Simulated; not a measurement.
Convergence test for SnO (P1, 4 atoms in the cell)

```yaml
crystal:
  lattice:
    - [3.81370, 0.00000, 0.00000]
    - [0.00000, 3.81370, 0.00000]
    - [0.00000, 0.00000, 4.88691]
  atoms:
    - { symbol: Sn, position: [0.99942, 0.49014, 0.23622] }
    - { symbol: Sn, position: [0.49885, 0.00336, 0.75788] }
    - { symbol: O, position: [0.50405, 0.50601, 0.00927] }
    - { symbol: O, position: [0.99768, 0.00049, 0.99662] }
```

Level of theory: PBE0, default PAW files made with PBE (plane waves).

The starting cell comes from a database of computed structures (which also holds hypothetical and non-ambient phases and stackings), without a prior relaxation at this level. Its atoms were displaced at random from the sites of space group no. 129. The program's pressure includes its estimate of the finite-basis (Pulay) stress. Another mesh or the band path of this cell gives a smaller gap, so this value is not converged in the mesh.

Held fixed: basis.ecutwfc = 420 eV; kpoints.mp_grid.shift = 0.5 0.5 0.5; hamiltonian.xc = pbe0; hamiltonian.pseudopotentials = {kind: paw} (the program's default PAW files); scf.occupations.method = gaussian; scf.occupations.width = 0.02 eV.

ΔF is the free energy per atom less that of the last row (6 6 5).

The series runs over kpoints.mp_grid.grid = 3 3 2; 3 3 3; 4 4 3; 6 6 5.

**Question.** From which setting on does the energy stay within 1 meV/atom of the last one?

**Answer.** From kpoints.mp_grid.grid = 4 4 3 on; the one before it is off by 7.9 meV/atom. Only the last setting checks this, so the series should go further.

**Question.** From which setting on does the largest force stay within 0.02 eV/Å of the last one?

**Answer.** From kpoints.mp_grid.grid = 4 4 3 on; the one before it is off by 0.097 eV/Å. Only the last setting checks this, so the series should go further.

```
kpoints.mp_grid.grid  ΔF (meV/atom)  pressure (GPa)  largest force (eV/Å)  gap on the mesh (eV)  k-points  iterations
--------------------  -------------  --------------  --------------------  --------------------  --------  ----------
3 3 2                           5.8           -1.63                 0.878                 2.856         9          21
3 3 3                           7.9           -1.53                 0.931                 2.076        14          23
4 4 3                         -0.59           -1.93                 0.848                 2.399        24          21
6 6 5                          0.00           -1.94                 0.834                 1.590        90          21
```

The gap is read on the k-point mesh of the run and can differ from the gap over the whole zone at this level.

Keys are those of the program.
